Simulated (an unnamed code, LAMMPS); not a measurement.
Amorphous Si, 512 atoms, melt quenched at 10 K/ps, density 0.99 of the crystal's. Cell 21.95 × 21.95 × 21.95 Å, Si512, 512 atoms. Prepared with LAMMPS with modified Tersoff potential of Kumagai et al. (Si.tersoff.mod): melt at 3000 K, cooled from 1900 to 500 K at 10 K/ps at fixed volume, minimised. 

Basis: localised support functions (accuracy medium) on a full density matrix. k-points: zone centre alone; occupations: Fermi-Dirac, 0.030 eV; spin polarisation not allowed. No spin-orbit coupling.

The relaxation was stopped after a set number of steps, with force components up to 0.828 eV/Å left.

Q: What energy, gap and bonding does PBE, support functions at accuracy medium on the grid of 420 eV (unnamed code) give?

A: 
energy over the perfect crystal(s), per atom: 0.203 eV/atom
electronic character of the cell: no gap resolved at this smearing
coordination (neighbours within 2.811 Å): 1.6 % 3-fold, 93.0 % 4-fold, 5.5 % 5-fold
Si-Si bonds, mean ± spread: 2.391 ± 0.063 Å
bond angles, mean ± spread: 108.7° ± 13.1°
pressure: -0.37 GPa
